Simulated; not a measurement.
Consider the following.

Host crystal: 3C silicon carbide, with a band gap (PBE, scalar-relativistic without spin-orbit coupling).

End structure of NH2 on the 1x1 (110) surface of 3C silicon carbide (cut with top plane C + Si), one in a 2x2 cell, started at the site 'hollow Si':

```
CELL_PARAMETERS angstrom
      6.19426     0.00000     0.00000
      0.00000     8.76000     0.00000
      0.00000     0.00000    27.00000
ATOMIC_POSITIONS crystal
  C  0.00000 0.36841 0.35704
  C  0.00000 0.86841 0.35704
  C  0.50000 0.36841 0.35704
  C  0.50000 0.86841 0.35704
  Si 0.25000 0.27125 0.36602
  Si 0.25000 0.77125 0.36602
  Si 0.75000 0.27125 0.36602
  Si 0.75000 0.77125 0.36602
  C  0.25000 0.11854 0.41341
  C  0.25000 0.61854 0.41341
  C  0.75000 0.11854 0.41341
  C  0.75000 0.61854 0.41341
  Si 0.00000 0.99658 0.41191
  Si 0.00000 0.49658 0.41191
  Si 0.50000 0.99658 0.41191
  Si 0.50000 0.49658 0.41191
  C  0.00000 0.37268 0.47117
  C  0.00000 0.87268 0.47117
  C  0.50000 0.37268 0.47117
  C  0.50000 0.87268 0.47117
  Si 0.25000 0.24764 0.47189
  Si 0.25000 0.74764 0.47189
  Si 0.75000 0.24764 0.47189
  Si 0.75000 0.74764 0.47189
  C  0.24976 0.12140 0.52859
  C  0.24974 0.62302 0.52888
  C  0.75024 0.12140 0.52859
  C  0.75026 0.62302 0.52888
  Si 0.00000 0.99537 0.52928
  Si 0.00000 0.49820 0.52795
  Si 0.50000 0.99693 0.52801
  Si 0.50000 0.49838 0.52792
  C  0.00000 0.36825 0.58636
  C  0.00000 0.87321 0.58754
  C  0.50000 0.36769 0.58602
  C  0.50000 0.86707 0.58643
  Si 0.24946 0.24609 0.58705
  Si 0.24708 0.74814 0.58808
  Si 0.75054 0.24609 0.58705
  Si 0.75292 0.74814 0.58808
  C  0.24977 0.11491 0.64057
  C  0.25067 0.61687 0.64259
  C  0.75023 0.11491 0.64057
  C  0.74933 0.61687 0.64259
  Si 0.00000 0.00172 0.64712
  Si 0.00000 0.52082 0.63369
  Si 0.50000 0.01918 0.63340
  Si 0.50000 0.52014 0.63311
  N  0.00000 0.91040 0.70366
  H  0.13273 0.84509 0.71082
  H  0.86727 0.84509 0.71082
```

Set-up: 51 atoms, 7.7 Å thick at the start under the adsorbate (thin: gaps and levels are the slab's own); mesh 3x3x1; 0.01 eV smearing; dipole correction on; 24 atoms held, the rest relaxed; held to the start's symmetry, so lower structures may exist; spin-polarised, ending with about 1.0 μB a cell; orders that need a larger cell were not tried, no spin-orbit, no U, no dispersion correction. At the end it is bonded to Si. In PBE it is, or lies within 0.03 eV of, the lowest of the starts that converged.

A negative adsorption energy means that the adsorbate is more stable on the surface than in its reference.

Question: What change of the step from the bottom to the top vacuum level, against the clean slab does PBE give?

Answer: -0.098 eV

Question: Estimate the adsorption energy against NH3(g) − ½ H2(g) that PBE returns for this input.

Answer: -0.54 eV
